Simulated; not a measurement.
# Step by step: formation energy of Cu_Al in Al (fcc, Fm-3m)

Subject: the formation energy of Cu_Al in Al (fcc, Fm-3m). Reaction: 11 Al (fcc) + Cu (fcc) → cell A.

A: a supercell of 12 sites of Al (fcc, Fm-3m) stacked as 12 close-packed planes of one site each, with Cu on one Al site, so that Cu fills a whole plane (6 Al at 2.63 Å and 6 Cu at 2.86 Å); atoms over 4.5 Å from these centres sit 0.14 Å off their sites on average, so the host itself has distorted; spin state with PBE: run without spin.

The program with PAW potentials; structures come from PBE relaxations, nuclei static, no net charge. The program runs with its default PAW set. Other levels take these structures. Cell A is held at the lattice of pure Al, with only its atoms relaxed. The lattices of Al and Cu are those relaxed with PBE, so at other levels the solids can be strained, which adds to the spread. A dispersion term (D3(BJ), or D4 for r2SCAN) was computed beside these levels and is taken off wherever the name lacks it. The PAW files were made for PBE and serve at the other functionals too. Space groups of crystals are read within 0.01 Å. The cell is small for its defects, so this is an ordered compound on the host's lattice rather than an isolated defect. The neighbouring Al planes move in towards the Cu plane and, as the cell's length is fixed, the spacings between Al planes stretch, so the value holds the energy of that strain too. Cell A has symmetry P-3m1 within 0.02 Å and got no random move, so less symmetric positions, which may lie lower, weren't tried.

Total energies of the cells in eV, at zero smearing width. They compare only within one column; the weights balance every element.

```
cell         atoms  weight        r2SCAN        PBEsol
-----------  -----  ------  ------------  ------------
A: Al:Cu_Al     12      +1  -12575.74612  -12358.86695
Al (fcc)        12  −11/12   -6484.85463   -6294.55575
Cu (fcc)         1      −1   -6631.22729   -6588.75615
```

r2SCAN: (-12575.74612) − 11/12 × (-6484.85463) − (-6631.22729) = -0.069 eV.

PBEsol: (-12358.86695) − 11/12 × (-6294.55575) − (-6588.75615) = -0.101 eV.
